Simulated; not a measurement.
Take SiS₂ (space group I-42d, No. 122; a = 5.652 Å, c = 8.719 Å) as the base. Axes: x, y, z lie along a, b, c of the conventional cell.

The values are results of PBE, no SOC, earlier PAW set, not measurements.

Before the change:

```
Item               Result
---------------  --------
Band gap          3.27 eV
Volume per atom  23.21 Å³
```

The change: compressive biaxial strain of 1.06 % in the plane normal to [001], as in epitaxy on a mismatched substrate; the out-of-plane cell vector and the atoms relax.

Q: Predict the new in-plane stress.

A: The mean in-plane stress (compression positive) amounts to +0.3 GPa.

Q: What does the calculation give for the band gap after the change?

A: The band gap shrinks by 0.05 eV to 3.22 eV.

Q: What happens to the volume per atom?

A: The volume per atom falls by 0.255 Å³ to 22.95 Å³.

Stability against distortions was not tested.
